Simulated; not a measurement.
System: rutile VO₂ (high-temperature phase). Method: r²SCAN-D4 (plane waves, PAW).

Numerical settings: plane-wave cutoff 560 eV, 12×12×20 k mesh (along the axes of the cell as run), Fermi–Dirac smearing 0.05 eV, spin-polarised with parallel moments, scalar-relativistic PAW data made under PBE.

Computed at the level's own relaxed cell.

Problem. What does this level give for the equilibrium volume per atom, c axis length, pressure derivative B′ of the bulk modulus and bulk modulus B0?

Solution. 
- equilibrium volume per atom: 9.66 Å³/atom
- c axis length: 2.825 Å
- pressure derivative B′ of the bulk modulus: 5.9
- bulk modulus B0: 248 GPa

Note: the magnetic order was assumed, not searched for or taken from measurement; symmetry holds this phase in the static calculation, where it need not be a minimum; the relaxation could not lower the start's symmetry, so the cell can be a saddle point above a distorted one; the bulk modulus comes from volumes at which shape and atoms were relaxed; functionals without U or exact exchange can leave correlated insulators metallic, so the missing gap need not be real.

The result took roughly 60 core-minutes.
